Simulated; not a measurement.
A 121-atom cell of Ga vacancy + 2 H in beta Ga2O3, charge 0, off equilibrium (a step of a relaxation). Level of theory: PBE, PAW (plane waves to 420 eV). 2×2×2 shifted k-points, spin-polarised from a moment of 1 μB. The relaxation began from the geometry relaxed at the charge before, with small random moves. Other starts of this defect can end lower.

```
121
Lattice="12.455 0.000 0.002 0.000 9.250 0.000 -2.785 0.000 11.420" Properties=species:S:1:pos:R:3 pbc="T T T"
Ga     0.056    -0.047     4.518
Ga     3.229     0.022     3.865
Ga     4.837     1.522     1.261
Ga     6.226     1.530     4.522
Ga     7.781    -0.004     1.797
Ga     9.536     1.532     3.909
Ga    11.107     0.075     1.148
O     -0.954     1.561     4.246
O      1.993    -0.143     0.512
O      1.379    -0.196     3.318
O      3.561     1.535     2.531
O      2.897     1.556     5.125
O      5.850    -0.024     1.442
O      5.242    -0.011     4.268
O      8.127     1.546     0.626
O      7.601     1.535     3.218
O      9.703     0.012     2.491
O      9.176    -0.002     5.093
O     12.066     1.581     1.370
Ga    -1.391     0.007    10.155
Ga     0.159     1.538     7.475
Ga     1.914    -0.005     9.647
Ga     3.428     1.542     6.866
Ga     4.845     1.543    10.254
Ga     6.375     0.003     7.498
Ga     8.105     1.549     9.646
Ga     9.658    -0.004     6.875
O     -2.413     1.522     9.942
O      0.479    -0.009     6.327
O     -0.009     0.006     8.930
O      2.061     1.539     8.208
O      1.567     1.558    10.799
O      4.434     0.006     7.199
O      3.850    -0.002     9.964
O      6.714     1.541     6.332
O      6.205     1.540     8.935
O      8.295    -0.005     8.200
O      7.786     0.005    10.794
O     10.655     1.531     7.192
Ga     0.005     3.101     4.492
Ga     1.478     4.623     1.921
Ga     3.269     3.021     3.875
Ga     4.828     4.620     1.174
Ga     6.234     4.608     4.538
Ga     7.770     3.082     1.810
Ga     9.519     4.618     3.927
Ga    11.006     3.120     1.171
O     -1.018     4.621     4.281
O      1.732     3.084     0.593
O      1.406     3.280     3.274
O      3.476     4.611     2.430
O      3.027     4.619     5.092
O      5.850     3.093     1.446
O      5.241     3.071     4.253
O      8.133     4.620     0.623
O      7.605     4.630     3.227
O      9.666     3.094     2.510
O      9.162     3.067     5.091
O     12.030     4.624     1.493
Ga    -1.412     3.123    10.139
Ga     0.145     4.620     7.508
Ga     1.916     3.068     9.641
Ga     3.448     4.616     6.880
Ga     4.852     4.618    10.258
Ga     6.372     3.075     7.503
Ga     8.116     4.642     9.622
Ga     9.653     3.072     6.882
O     -2.387     4.655     9.933
O      0.468     3.079     6.335
O     -0.012     3.088     8.938
O      2.068     4.625     8.204
O      1.543     4.615    10.798
O      4.427     3.074     7.198
O      3.854     3.079     9.961
O      6.719     4.624     6.341
O      6.203     4.630     8.932
O      8.287     3.079     8.196
O      7.763     3.109    10.781
O     10.649     4.614     7.187
Ga    -0.011     6.159     4.553
Ga     1.494     7.653     1.921
Ga     3.320     6.152     3.931
Ga     4.832     7.702     1.180
Ga     6.244     7.708     4.545
Ga     7.777     6.168     1.804
Ga     9.522     7.710     3.918
Ga    11.039     6.195     1.175
O     -1.012     7.694     4.274
O      1.841     6.146     0.678
O      1.376     6.157     3.264
O      3.504     7.646     2.459
O      3.016     7.693     5.093
O      5.841     6.160     1.444
O      5.271     6.158     4.230
O      8.126     7.703     0.621
O      7.612     7.708     3.219
O      9.686     6.175     2.499
O      9.155     6.169     5.104
O     12.012     7.732     1.448
Ga    -1.370     6.178    10.289
Ga     0.146     7.707     7.504
Ga     1.907     6.162     9.623
Ga     3.446     7.711     6.886
Ga     4.853     7.703    10.251
Ga     6.372     6.170     7.503
Ga     8.121     7.726     9.633
Ga     9.656     6.167     6.894
O     -2.381     7.717     9.968
O      0.480     6.160     6.345
O     -0.023     6.165     8.957
O      2.073     7.702     8.198
O      1.579     7.693    10.789
O      4.442     6.164     7.213
O      3.847     6.158     9.962
O      6.718     7.701     6.342
O      6.205     7.715     8.939
O      8.289     6.175     8.198
O      7.775     6.182    10.800
O     10.647     7.703     7.198
H      2.140     0.661     1.074
H      1.071     2.412     0.992
```

Problem. Which atoms (counted from 1) feel the largest forces, and how much energy is released by the end of this relaxation?

Solution. 
```tsv
atom	Fx	Fy	Fz	size (eV/Å)
Ga3	0.43	0.39	-1.25	1.37
O11	-0.72	-0.35	0.89	1.20
Ga1	-0.85	0.65	0.49	1.18
O10	0.73	-0.19	-0.84	1.13
```
Relaxation lowers the energy by 0.42 eV.
